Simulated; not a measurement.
Consider the following.

```
CdTe
1.0
    0.00000     3.10030     3.10030
    3.10030     0.00000     3.10030
    3.10030     3.10030     0.00000
Cd Te
1 1
Cartesian
  0.00000   0.00000   0.00000
  1.55015   1.55015   1.55015
```

These are r2SCAN with spin-orbit coupling, rigid bands (plane waves, PAW) values and carry that method's errors. Condition of this run: hydrostatic pressure 10 GPa (the target of the relaxation). The zincblende structure is kept here, though real CdTe turns to a rock-salt phase well below this pressure. Geometry: cell and atoms relaxed with r2SCAN, then loaded as said.

Question: Predict the hole conductivity mass (n e² τ/σ) at 300 K, by direction if it differs.

Answer: 0.43 mₑ.

Question: What conductivity effective mass do dilute electrons have at 300 K?

Answer: 0.118 mₑ.

Question: And the band gap?

Answer: 1.45 eV at this level, for the compressed zincblende structure; semilocal functionals usually underestimate gaps.

Rigid bands, one relaxation time for all states, no polarons.
